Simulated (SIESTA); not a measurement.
## SIESTA on the (101) slab of TaTiSe4 (cut from a parent of space group no. 10; 12 atoms in the cell)

The first run did not converge. Several remedies were tried. Method: DFT, LDA PW92, numerical atomic orbitals DZP, PseudoDojo LDA standard norm-conserving potentials (rewritten from UPF to PSML).

The input file:

```
# files in the folder: Ta.psml Ti.psml Se.psml (PseudoDojo LDA standard)
SystemName  TaTiSe4
SystemLabel tatise4

NumberOfAtoms                12
NumberOfSpecies              3
%block ChemicalSpeciesLabel
  1 73 Ta
  2 22 Ti
  3 34 Se
%endblock ChemicalSpeciesLabel
LatticeConstant              1.0 Ang
%block LatticeVectors
     3.537910000    0.000000000    0.000000000
     0.000000000    8.868647000    0.000000000
     0.000000000    0.000000000   22.479800000
%endblock LatticeVectors
AtomicCoordinatesFormat      Fractional
%block AtomicCoordinatesAndAtomicSpecies
     0.000000000    0.779457000    0.409746000  1
     0.000000000    0.299131000    0.606460000  1
     0.500000000    0.019620000    0.311391000  2
     0.500000000    0.539294000    0.508105000  2
     0.000000000    0.067068000    0.391805000  3
     0.000000000    0.491847000    0.427691000  3
     0.500000000    0.827339000    0.491899000  3
     0.500000000    0.731576000    0.327596000  3
     0.000000000    0.586742000    0.588515000  3
     0.000000000    0.011521000    0.624401000  3
     0.500000000    0.347013000    0.688609000  3
     0.500000000    0.251250000    0.524306000  3
%endblock AtomicCoordinatesAndAtomicSpecies

XC.functional                LDA
XC.authors                   PW92
PAO.BasisSize                DZP
PAO.EnergyShift              0.005 Ry
MeshCutoff                   300 Ry
%block kgrid.MonkhorstPack
    8   0   0  0.0
    0   3   0  0.0
    0   0   1  0.0
%endblock kgrid.MonkhorstPack
OccupationFunction           FD
ElectronicTemperature        1160.45 K
Slab.DipoleCorrection        vacuum

MaxSCFIterations             150
SCF.Mixer.Method             Broyden
SCF.Mixer.Weight             0.25
SCF.Mixer.History            8
SCF.DM.Tolerance             1.0E-05
Diag.ParallelOverK           true
WriteForces                  true
Charge.Mulliken              end
```

Log, with long lists cut:

```
        iscf     Eharris(eV)        E_KS(eV)     FreeEng(eV)     dDmax    Ef(eV) dHmax(eV)
   scf:    1   -32929.907702   -33080.599629   -33080.838988  1.765193 -3.704724 43.768287
Dipole moment in unit cell =       0.0000       0.0000     568.3262 D
Electric field for dipole correction =    -0.000000    -0.000000   -30.355100 eV/Ang/e
   scf:    2   -15915.894197   -27704.231656   -27704.380614  3.068751 -4.977878428.272959
Dipole moment in unit cell =       0.0000       0.0000      68.9544 D
Electric field for dipole correction =    -0.000000    -0.000000    -3.682951 eV/Ang/e
   scf:    3   -34215.034779   -33041.879191   -33042.238471  3.045508 -5.013012 62.308744
Dipole moment in unit cell =      -0.0000      -0.0000     -43.1223 D
   [... lines left out ...]
Dipole moment in unit cell =      -0.0000      -0.0000      -2.0435 D
Electric field for dipole correction =     0.000000     0.000000     0.109145 eV/Ang/e
   scf:  148   -33151.561437   -33151.561473   -33151.989929  0.000160 -4.605285  0.003389
Dipole moment in unit cell =      -0.0000      -0.0000      -2.0405 D
Electric field for dipole correction =     0.000000     0.000000     0.108988 eV/Ang/e
   scf:  149   -33151.561470   -33151.561473   -33151.989928  0.000163 -4.605289  0.007028
Dipole moment in unit cell =      -0.0000      -0.0000      -2.0484 D
Electric field for dipole correction =     0.000000     0.000000     0.109409 eV/Ang/e
   scf:  150   -33151.561492   -33151.561484   -33151.989929  0.000109 -4.605285  0.003412
SCF_NOT_CONV: SCF did not converge in maximum number of steps (required).
SCF_NOT_CONV: SCF did not converge in maximum number of steps (required).
Geom step, scf iteration, dDmax, dHmax:    0   150      0.000109     0.000251
Geom step, scf iteration, dDmax, dHmax:    0   150      0.000109     0.000251

ABNORMAL_TERMINATION
ABNORMAL_TERMINATION
Stopping Program from Node:    0
Stopping Program from Node:    0
```

Problem. Which changes of the SCF settings fix it?

Solution. Several could match. Here, lowering SCF.Mixer.Weight from 0.25 to 0.1, 0.02 or 0.01 (three separate runs) brought convergence. MaxSCFIterations was also raised to 300 in each, but they took only 34, 45 and 54 iterations, well within the old limit of 150.

```csv
change,ending,iterations,energy (eV/atom),net moment (μB/atom)
MaxSCFIterations: 150 → 300; SCF.Mixer.Weight: 0.25 → 0.1,converged,34,-2762.6658,–
MaxSCFIterations: 150 → 300; SCF.Mixer.Weight: 0.25 → 0.02,converged,45,-2762.6658,–
MaxSCFIterations: 150 → 300; SCF.Mixer.Weight: 0.25 → 0.01,converged,54,-2762.6658,–
MaxSCFIterations: 150 → 300; SCF.Mixer.Weight: 0.25 → 0.3,time limit,283,–,–
ElectronicTemperature: 1160.45 K → 2320.9 K,not converged,150,–,–
```

The starting cell comes from a database of computed structures (which also holds hypothetical and non-ambient phases and stackings), without a prior relaxation at this level. The slab is cut from that crystal, and its faces are unrelaxed.
